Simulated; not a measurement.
Starting structure for OH on the 1x1 (0001) surface of hexagonal WC (cut with top plane W), one in a 2x2 cell, started at the site 'bridge W-W (span 2.9 Å)'.

```yaml
crystal:
  lattice:
    - [5.84411, 0.00000, 0.00000]
    - [-2.92206, 5.06115, 0.00000]
    - [0.00000, 0.00000, 28.00000]
  atoms:
    - { symbol: W, position: [0.00000, 0.00000, 0.34912] }
    - { symbol: W, position: [0.00000, 0.50000, 0.34912] }
    - { symbol: W, position: [0.50000, 0.00000, 0.34912] }
    - { symbol: W, position: [0.50000, 0.50000, 0.34912] }
    - { symbol: C, position: [0.33333, 0.16667, 0.39763] }
    - { symbol: C, position: [0.33333, 0.66667, 0.39763] }
    - { symbol: C, position: [0.83333, 0.16667, 0.39763] }
    - { symbol: C, position: [0.83333, 0.66667, 0.39763] }
    - { symbol: W, position: [0.00000, 0.00000, 0.44911] }
    - { symbol: W, position: [0.00000, 0.50000, 0.44911] }
    - { symbol: W, position: [0.50000, 0.00000, 0.44911] }
    - { symbol: W, position: [0.50000, 0.50000, 0.44911] }
    - { symbol: C, position: [0.33333, 0.16667, 0.50000] }
    - { symbol: C, position: [0.33333, 0.66667, 0.50000] }
    - { symbol: C, position: [0.83333, 0.16667, 0.50000] }
    - { symbol: C, position: [0.83333, 0.66667, 0.50000] }
    - { symbol: W, position: [0.00000, 0.00000, 0.55089] }
    - { symbol: W, position: [0.00000, 0.50000, 0.55089] }
    - { symbol: W, position: [0.50000, 0.00000, 0.55089] }
    - { symbol: W, position: [0.50000, 0.50000, 0.55089] }
    - { symbol: C, position: [0.33333, 0.16667, 0.60237] }
    - { symbol: C, position: [0.33333, 0.66667, 0.60237] }
    - { symbol: C, position: [0.83333, 0.16667, 0.60237] }
    - { symbol: C, position: [0.83333, 0.66667, 0.60237] }
    - { symbol: W, position: [0.00000, 0.00000, 0.65088] }
    - { symbol: W, position: [0.00000, 0.50000, 0.65088] }
    - { symbol: W, position: [0.50000, 0.00000, 0.65088] }
    - { symbol: W, position: [0.50000, 0.50000, 0.65088] }
    - { symbol: O, position: [0.50000, 0.25000, 0.71517] }
    - { symbol: H, position: [0.59411, 0.25000, 0.74374] }
```

These are PBE (plane waves to 420 eV, PAW) values and carry that method's errors.

Set-up: 30 atoms, 8.4 Å thick at the start under the adsorbate (thin: gaps and levels are the slab's own); mesh 6x6x1; 0.1 eV smearing; dipole correction on; 12 atoms held, the rest relaxed; start symmetry kept, larger cells not searched; no spin, no spin-orbit, no U, no dispersion correction. Held atoms (counted from 1): 1, 2, 3, 4, 5, 6, 7, 8, 9, 10, 11, 12.

### Question
Which atoms move most when this structure relaxes, how far, and what energy is gained?

### Answer
the energy falls by 0.94 eV. At the end it is bonded to 3 W. In PBE it is, or lies within 0.03 eV of, the lowest of the starts that converged. Moves over a fifth of the largest (Å, atoms counted from 1):

| atom | Δx | Δy | Δz |
|---|---|---|---|
| H30 | -1.27 | -0.42 | -0.29 |
| O29 | -0.73 | -0.42 | -0.46 |

Path of the relaxation:

```tsv
step	E − E_final (eV)	largest force component (eV/Å)
1	0.936	1.355
3	0.606	0.841
4	0.515	0.635
6	0.270	0.606
7	0.169	0.573
9	0.035	0.258
10	0.006	0.247
12	0.000	0.023
```
